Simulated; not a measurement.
Step 5 of the relaxation of Mg on the B site + 1 H in zinc-blende BN, charge 0: positions (Å) and forces (eV/Å). Computed with PBE, PAW (plane waves to 420 eV). 2×2×2 shifted k-points, no spin polarisation. The relaxation began from host sites, with small random moves. Other starts of this defect can end lower.

```
65
Lattice="7.2497 0.0000 0.0000 0.0000 0.0000 -7.2497 0.0000 7.2497 0.0000" Properties=species:S:1:pos:R:3:forces:R:3 pbc="T T T"
Mg    -0.5060     0.5016     0.5072   -0.4060    0.5180    0.9432
B     -0.0140     1.8246    -1.8567    0.1231    0.1798   -0.4774
B      1.8552     1.8266     0.0137    0.3514   -0.0332   -0.1251
B      1.8396    -0.0125    -1.8460    0.1497    0.3357   -0.0681
N      0.9168     2.7106    -0.9206   -0.0137   -0.1479    0.0557
N      0.9212     0.8962    -2.7404   -0.0832   -0.0410    0.3144
N      2.7338     0.8971    -0.9212   -0.1486   -0.0618   -0.0482
N      2.7262     2.7147    -2.7279   -0.0416    0.0667    0.0168
B      0.0247     3.6141    -0.0247   -0.3440    0.0239    0.1051
B      0.0065     5.4053    -1.8453   -0.2047   -0.1518   -0.1620
B      1.8273     5.4198    -0.0142    0.0873   -0.0977    0.6092
B      1.8166     3.6214    -1.8206   -0.0003   -0.1814   -0.0130
N      0.9912     6.2561    -0.9998   -1.0911    0.9288    0.2774
N      0.9132     4.5221    -2.7283    0.0142   -0.0459   -0.0543
N      2.7150     4.5275    -0.9142    0.1609    0.0052   -0.1788
N      2.7204     6.3344    -2.7279    0.2132   -0.0917   -0.0809
B      0.0208    -0.0251    -3.6320   -0.1427    0.1815   -0.2204
B      0.1553     1.8824    -5.3717   -1.0179   -0.3335   -0.1330
B      1.8403     1.8073    -3.6198    0.0834   -0.0878   -0.0457
B      1.8607     0.0151    -5.4230    0.1708   -0.1668    0.0007
N      0.9411     2.7575    -4.4930    0.3228    0.1836    0.0670
N      1.1281     1.0362    -6.2098   -0.5193    0.1316   -0.1129
N      2.7669     0.8896    -4.5125   -0.2653    0.2077   -0.0105
N      2.7646     2.7383    -6.3597   -0.2176   -0.0047    0.0607
B      0.0105     3.6325    -3.6183   -0.1406   -0.0975   -0.0835
B     -0.0140     5.3929    -5.4267    0.0504   -0.3830    0.1348
B      1.8176     5.4307    -3.6297   -0.0556   -0.0428   -0.2383
B      1.8400     3.6323    -5.4491    0.0400   -0.0208    0.0800
N      0.9166     6.3281    -4.5431   -0.0065    0.0970    0.0296
N      0.9151     4.5139    -6.3531    0.0511    0.1561   -0.1000
N      2.7239     4.5222    -4.5366   -0.0045   -0.0013    0.0404
N      2.7303     6.3340    -6.3533   -0.1059   -0.1458   -0.0965
B      3.6314    -0.0259    -0.0271   -0.0018    0.2213    0.2279
B      3.6189     1.8031    -1.8449   -0.0377    0.0283    0.0663
B      5.3712     1.8789    -0.1412    0.0040   -0.0535    0.6717
B      5.4227     0.0097    -1.8592   -0.2017   -0.0279   -0.3747
N      4.4910     2.7573    -0.9412   -0.0825   -0.0020   -0.3316
N      4.5071     0.8917    -2.7660    0.1235    0.0106    0.1903
N      6.2098     1.0388    -1.1306    0.1511   -0.2582    0.5985
N      6.3545     2.7412    -2.7667   -0.0316   -0.1722    0.2617
B      3.6147     3.6352    -0.0163   -0.0017   -0.0988    0.1985
B      3.6265     5.4301    -1.8226    0.0861   -0.0137    0.0503
B      5.4229     5.3904     0.0099   -0.0774   -0.2982    0.0049
B      5.4422     3.6291    -1.8440   -0.0075    0.0092    0.0169
N      4.5352     6.3298    -0.9191    0.1794    0.0059   -0.0693
N      4.5307     4.5213    -2.7282   -0.0438    0.0314    0.0199
N      6.3480     4.5138    -0.9228    0.1547    0.1454   -0.0182
N      6.3471     6.3279    -2.7417    0.1588   -0.0327    0.3507
B      3.6156    -0.0159    -3.6205    0.0609    0.1828   -0.0016
B      3.6423     1.8079    -5.4450    0.2665   -0.1979   -0.0855
B      5.4425     1.8046    -3.6467    0.0953   -0.0858   -0.1879
B      5.3582    -0.1502    -5.3779    0.3570    0.7673    0.0388
N      4.5459     2.7003    -4.5506   -0.1297    0.1365    0.1491
N      4.5499     0.8730    -6.3673   -0.2647    0.0240   -0.2260
N      6.3676     0.8811    -4.5395    0.1278   -0.1380   -0.1354
N      6.3592     2.6997    -6.3776    0.4079    0.1723    0.0615
B      3.6309     3.6148    -3.6354    0.0848   -0.0598   -0.0992
B      3.6133     5.4060    -5.4484    0.0325    0.0166    0.0096
B      5.4422     5.4059    -3.6206   -0.0656   -0.0521   -0.0945
B      5.4425     3.6036    -5.4438   -0.0083   -0.2053   -0.1826
N      4.4880     6.3050    -4.4944   -0.0927   -0.3068    0.0839
N      4.5055     4.4852    -6.3610    0.1098    0.1749    0.1161
N      6.3526     4.4793    -4.5121    0.0294    0.3150   -0.0619
N      6.2101     6.1178    -6.2096   -0.1253    0.5590   -0.2042
H      0.3268    -0.3528    -0.5321    1.7325   -1.6758   -1.5294
```

The cell's energy here lies 0.28 eV above the relaxed end, reached after 21 steps.
